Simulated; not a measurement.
Worked sum: formation energy of Ru_Mo in Mo (bcc, Im-3m)

Subject: the formation energy of Ru_Mo in Mo (bcc, Im-3m). Reaction: Ru (hcp) + 63 Mo (bcc) → cell A.

A: a supercell of 64 sites of Mo (bcc, Im-3m) with Ru on a Mo site (8 Mo at 2.76 Å); spin state with PBE: run without spin.

Setting: static, neutral cells (PAW) whose structures rest at the PBE level. The program runs with its default PAW set. Other levels take these structures. The lattices are those relaxed with PBE, so at other levels the solids can be strained, which adds to the spread. Larger cells are relaxed from a start prepared with the learned potential CHGNet, on a coarser mesh till forces fall under 0.03 eV/Å, which some starts already meet. A dispersion term (D3(BJ), or D4 for r2SCAN) was computed beside these levels and is taken off wherever the name lacks it. Mesh and cell size may move defect energies by 0.1 eV or more. Cell A has symmetry Im-3m within 0.02 Å and got no random move, so less symmetric positions, which may lie lower, weren't tried.

Total energies of the cells in eV, at zero smearing width. They compare only within one column; the weights balance every element.

```
cell         atoms  weight            PBE      r2SCAN+D4
-----------  -----  ------  -------------  -------------
A: Mo:Ru_Mo     64      +1  -318107.72680  -318861.49229
Ru (hcp)         2    −1/2   -11757.37694   -11781.74516
Mo (bcc)        64  −63/64  -317185.64310  -317939.04921
```

PBE: (-318107.72680) − 1/2 × (-11757.37694) − 63/64 × (-317185.64310) = 0.579 eV.

r2SCAN+D4: (-318861.49229) − 1/2 × (-11781.74516) − 63/64 × (-317939.04921) = 0.632 eV.

What follows from the PBE value: With the reservoirs of the reaction as written, and without entropy terms or charged states, the share of sites that hold the defect in equilibrium is exp(−0.58 eV/k_BT) = 1.2×10^-3 at 1000 K.
